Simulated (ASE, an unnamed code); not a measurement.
ZrO2 (fluorite type), a model cell with Sc and charge-balancing vacancies on random sites, cell Zr26Sc6O61, with the crystal as the starting point [in the CHGNet run: it stayed crystalline; mean temperature 1213 K (target 1200 K); density 5.20 g/cm³, volume +10 % from the start crystal's; mean pressure 0.9 GPa against a target of 0], 1200 K. 6 frames were taken from MD with the machine-learned potential CHGNet 0.3.0 (ASE) and computed both with PBE (unnamed code) and with the machine-learned potential CHGNet 0.3.0.

```json
{
 "plane_wave_cutoff": "420 eV",
 "k-points": "Γ only",
 "Fermi-Dirac width": "0.103 eV",
 "spin": "not polarised; no spin-orbit coupling"
}
```

The cell was prepared with CHGNet: settle: 800 steps of 1.5 fs, 1200 K, Langevin with a Berendsen-type barostat every 10 steps; hold: 300 steps, 1200 K, NVT (Langevin) at the mean cell. A crystal that survives a few picoseconds in a small periodic cell needn't be the stable phase at this temperature. On the run's last frame a denser k-mesh moved the forces by 0.019 eV/Å rms, the static pressure by -0.04 GPa and the free energy by -3 meV/atom; this tests the k-points only, not the plane-wave cutoff, on which the static pressure also depends.

Task: Is the potential accurate for this state? Give its errors.

Result: 
| Property | Result |
|---|---|
| rms force component in DFT | 1.15 eV/Å |
| rms force difference, CHGNet less DFT | 0.210 eV/Å |
| relative force difference | 18 % |
| slope of CHGNet against DFT forces | 0.98 |
| rms difference of relative energies | 4.8 meV/atom |
| spread of DFT energies over the frames | 15.1 meV/atom |
| static pressure, CHGNet less DFT | +2.99 GPa |
| force difference by element | O 0.190, Sc 0.158, Zr 0.260 eV/Å |
Forces are off by 18 % of their rms size. The potential was trained on another code's PBE and PBE+U relaxation paths of database crystals (MPtrj), so part of the difference may be that of settings. The k-mesh explains little of it: a denser one moves the DFT forces of one frame by 0.019 eV/Å rms and its pressure by -0.04 GPa.
